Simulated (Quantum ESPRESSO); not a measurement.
Worked example: self-consistent single point of LiMg2 (C2/m, 3 atoms in the cell) in Quantum ESPRESSO

Method: LDA (PZ), GBRV 1.5 ultrasoft (LDA) pseudopotentials (plane waves; Quantum ESPRESSO).

This input was run:

```fortran
&control
  calculation = 'scf',
  prefix = 'LiMg2',
  outdir = './tmp',
  pseudo_dir = './',
  tprnfor = .true.,
  tstress = .true.,
/
&system
  ibrav = 0,
  nat = 3,
  ntyp = 2,
  ecutwfc = 40,
  ecutrho = 200,
  occupations = 'smearing',
  smearing = 'marzari-vanderbilt',
  degauss = 0.0147,
/
&electrons
  conv_thr = 1e-10,
  mixing_beta = 0.3,
/
ATOMIC_SPECIES
Li     6.9400  li_lda_v1.4.uspp.F.UPF
Mg    24.3050  mg_lda_v1.4.uspp.F.UPF
CELL_PARAMETERS angstrom
   5.448648000    -1.732787000     0.000000000
   5.448648000     1.732787000     0.000000000
  -1.101706000     0.000000000     3.297529000
ATOMIC_POSITIONS crystal
Li    0.500000000    0.500000000    0.500000000
Mg    0.841320000    0.841320000    0.841140000
Mg    0.158680000    0.158680000    0.158860000
K_POINTS automatic
8 8 8  0 0 0
```

Log, with long lists cut:

```
     Message from routine setup:
     using ibrav=0 with symmetry is DISCOURAGED, use correct ibrav instead
     G-vector sticks info
     --------------------
     sticks:   dense  smooth     PW     G-vecs:    dense   smooth      PW
     Sum        1073     857    289                20025    14367    2787

     bravais-lattice index     =            0
     lattice parameter (alat)  =      10.8046  a.u.
     unit-cell volume          =     420.1933 (a.u.)^3
     number of atoms/cell      =            3
     number of atomic types    =            2
     number of electrons       =        23.00
     number of Kohn-Sham states=           16
     kinetic-energy cutoff     =      40.0000  Ry
     charge density cutoff     =     200.0000  Ry
     scf convergence threshold =      1.0E-10
     mixing beta               =       0.3000
     number of iterations used =            8  plain     mixing
     Exchange-correlation=  SLA  PZ   NOGX NOGC
                           (   1   1   0   0   0   0   0)

     crystal axes: (cart. coord. in units of alat)
               a(1) = (   0.952970  -0.303065   0.000000 )
               a(2) = (   0.952970   0.303065   0.000000 )
               a(3) = (  -0.192689   0.000000   0.576739 )

     reciprocal axes: (cart. coord. in units 2 pi/alat)
               b(1) = (  0.524676 -1.649812  0.175294 )
               b(2) = (  0.524676  1.649812  0.175294 )
               b(3) = ( -0.000000  0.000000  1.733888 )

     ./li_lda_v1.4.uspp.F.UPF
     Pseudo is Ultrasoft, Zval =  3.0
     Using radial grid of  751 points,  5 beta functions with:
     Q(r) pseudized with 10 coefficients,  rinner =    1.150   1.150   1.150

     ./mg_lda_v1.4.uspp.F.UPF
     Pseudo is Ultrasoft, Zval = 10.0
     Using radial grid of  821 points,  7 beta functions with:
     Q(r) pseudized with  8 coefficients,  rinner =    1.200   1.200   1.200
                                                       1.200   1.200

     atomic species   valence    mass     pseudopotential
     Li                3.00     6.94000     Li( 1.00)
     Mg               10.00    24.30500     Mg( 1.00)

      4 Sym. Ops., with inversion, found

   Cartesian axes

     site n.     atom                  positions (alat units)
         1        Li     tau(   1) = (   0.8566256   0.0000000   0.2883693  )
         2        Mg     tau(   2) = (   1.4414272   0.0000000   0.4851180  )
         3        Mg     tau(   3) = (   0.2718240   0.0000000   0.0916207  )

     number of k points=   150  Marzari-Vanderbilt smearing, width (Ry)=  0.0147

     Number of k-points >= 100: set verbosity='high' to print them.

     Dense  grid:    20025 G-vectors     FFT dimensions: (  50,  50,  30)

     Smooth grid:    14367 G-vectors     FFT dimensions: (  45,  45,  27)

     Initial potential from superposition of free atoms

     starting charge      21.9488, renormalised to      23.0000

     Self-consistent Calculation

     iteration #  1     ecut=    40.00 Ry     beta= 0.30
     Davidson diagonalization with overlap
     ethr =  1.00E-02,  avg # of iterations =  6.1

     total energy              =    -264.48125964 Ry
     estimated scf accuracy    <       0.93696787 Ry

     iteration #  2     ecut=    40.00 Ry     beta= 0.30
     Davidson diagonalization with overlap
     ethr =  4.07E-03,  avg # of iterations =  1.3

     total energy              =    -264.41679952 Ry
     estimated scf accuracy    <       0.20515139 Ry

     iteration #  3     ecut=    40.00 Ry     beta= 0.30
     Davidson diagonalization with overlap
     ethr =  8.92E-04,  avg # of iterations =  2.2

     total energy              =    -264.43234688 Ry
     estimated scf accuracy    <       0.01850907 Ry

   [... 7 blocks of this kind left out ...]

     iteration # 11     ecut=    40.00 Ry     beta= 0.30
     Davidson diagonalization with overlap
     ethr =  7.41E-13,  avg # of iterations =  3.5

     total energy              =    -264.43425349 Ry
     estimated scf accuracy    <          1.8E-10 Ry

     iteration # 12     ecut=    40.00 Ry     beta= 0.30
     Davidson diagonalization with overlap
     ethr =  7.41E-13,  avg # of iterations =  2.0

     End of self-consistent calculation

     Number of k-points >= 100: set verbosity='high' to print the bands.

     the Fermi energy is     4.1889 ev

!    total energy              =    -264.43425349 Ry
     estimated scf accuracy    <          2.4E-12 Ry
     smearing contrib. (-TS)   =       0.00020123 Ry
     internal energy E=F+TS    =    -264.43445472 Ry

     The total energy is F=E-TS. E is the sum of the following terms:
     one-electron contribution =    -228.88426875 Ry
     hartree contribution      =     107.99694742 Ry
     xc contribution           =     -35.99397084 Ry
     ewald contribution        =    -107.55316254 Ry

     convergence has been achieved in  12 iterations

     Forces acting on atoms (cartesian axes, Ry/au):

     atom    1 type  1   force =     0.00000000    0.00000000    0.00000000
     atom    2 type  2   force =    -0.00075455    0.00000000   -0.00020224
     atom    3 type  2   force =     0.00075455    0.00000000    0.00020224

     Total force =     0.001105     Total SCF correction =     0.000019

          total   stress  (Ry/bohr**3)                   (kbar)     P=      -17.41
  -0.00008095   0.00000000   0.00001512          -11.91        0.00        2.22
   0.00000000  -0.00013417   0.00000000            0.00      -19.74        0.00
   0.00001512   0.00000000  -0.00013992            2.22        0.00      -20.58

   JOB DONE.
```

The run converged in 12 iterations.

The starting cell comes from a database of computed structures (which also holds hypothetical and non-ambient phases and stackings), without a prior relaxation at this level. Its lattice was rescaled by a random factor within 2.5 % of one.

Cost on one core of a shared machine: roughly 90 s.
